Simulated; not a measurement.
# KMgF3: energy against strain

KMgF3 (cubic perovskite, Pm-3m, 13.327 Å³/atom at rest, cube axes along x, y and z) under a strain ε along a cube axis (axis z), the other axes held. PBE in a plane-wave DFT program (PAW, default set), 420 eV, 8×8×8 Γ-centred mesh, Fermi-Dirac smearing 0.05 eV; ions are relaxed within the symmetry of each cell.

Here s stands for strain and y for E less E0.

| strain (%) | E less E0 (meV/atom) |
|---|---|
| -3.00 | ? |
| -1.20 | 0.78 |
| -0.60 | 0.20 |
| 0.00 | 0.00 |
| 0.60 | 0.19 |
| 1.20 | 0.71 |

The 5 complete rows are fitted with a parabola, y against s. Least squares gives y = 0.006 - 0.0250·s + 0.5139·s². Residuals (row less fit): 0.004, -0.006, -0.006, 0.014, -0.006; standard error 0.013 (degrees of freedom: 2). Twice the quadratic coefficient over the volume, 2 × 0.5139 meV × 10⁴ × 0.1602 / 13.327 Å³, is the elastic constant C11 = 124 ± 2 GPa.

Problem. Predict the withheld y at s = -3.00 from the fit, and compare with the calculation.

Solution. y = 0.006 - 0.0250 × (-3.0) + 0.5139 × (-3.0)² = 4.706 meV/atom. The calculation gives 5.11 meV/atom, 0.404 meV/atom above the prediction (7.9 % of the range of y in the table). The row lies outside the fitted rows, so this is an extrapolation. From the scatter of the fitted rows alone, a prediction at this place has a standard error of 0.081 meV/atom, so the miss is 5.0 times that.

One order more, fitted to all 11 runs of the series, follows each within 0.01, so the miss is the next term of a smooth law. The primitive cell can neither tilt nor turn polar against its symmetry, as such crystals can under strain. Rows are the converged runs of the series near zero and its far end; series whose fitted rows scatter by over a few per cent of the range, as at a crossing or softening among them, aren't shown in this form. Most that stay on the fit to the last digits aren't either.
